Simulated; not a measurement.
AlAs in the zinc blende type, held in plane at the (110) lattices named and relaxed along the normal. Left out are strains over 5 % and unequal in-plane strains.

Levels used, each named beside its values: PBE (plane waves to 420 eV, PAW); PBE with spin-orbit coupling (plane waves to 420 eV, PAW); HSE06 (plane waves to 420 eV, PAW); HSE06 with spin-orbit coupling (plane waves to 420 eV, PAW). Geometries and values that name no level are of the first. Values not marked SOC have no spin–orbit coupling; PBE gaps are too small against experiment. HSE06 ran on meshes of its own (5×4×5, 4×3×4); its edges and gaps are taken over the mesh and over extra points off it, mostly where PBE has its edges.

```csv
in-plane lattice of,in-plane strain (%),strain along the normal (%)
ZnS,-4.970,3.59
Si,-4.490,withheld
GaP,-3.870,2.69
GaAs -3 %,-2.680,1.81
GaAs -2 %,-1.670,1.08
BeTe,-1.130,0.69
InP,4.050,-1.87
HgS,4.610,-2.12
```

Fit y = a + b x to the rows shown by least squares, with x the second column and y the third, and predict the withheld row.

The fit gives a = 0.374 and b = -0.575, with a root-mean-square miss of 0.225 on the rows shown. At x = -4.490 it predicts 2.96; the run gives 3.21, a miss of -0.25.
